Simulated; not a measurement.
## Response to strain in MgI2

Take MgI2 in the CdI2 type structure (space group P-3m1, No. 164; layered, stacked along the Cartesian z axis) as the base.

```xyz
3
Lattice="4.0597 0.0000 0.0000 -2.0299 3.5158 0.0000 0.0000 0.0000 6.5802" Properties=species:S:1:pos:R:3 pbc="T T T"
Mg     0.0000     0.0000     0.0000
I      0.0000     2.3439     1.6714
I      2.0299     1.1719     4.9088
```

Cartesian axes are those of the cell as printed.

Strains are applied to the cell and any free atomic positions relax.

The values are results of DFT with PBEsol-D3(BJ), PAW potentials and a 420 eV plane-wave cutoff, without spin-orbit coupling, not measurements.

Notes on the quantities. energy relative to the base: free energy F.

| uniaxial strain ε_zz (%) | energy relative to the base (meV/atom) |
|---|---|
| -3 | 3.4 |
| -2.5 | 2.3 |
| -2 | ? |
| -1.5 | 0.8 |
| -1 | 0.3 |
| -0.5 | 0.1 |
| 0 | 0.0 |

Task: Fit ΔE = Aε² + Bε³ (ε in %) to the rows shown and predict the withheld row.

Result: Least squares on the printed values gives A = 0.317 and B = -0.020 meV/atom (largest residual 0.0 meV/atom); this predicts 1.4 meV/atom, and the run gives 1.4 meV/atom, in agreement.

No phonon test of stability was made.
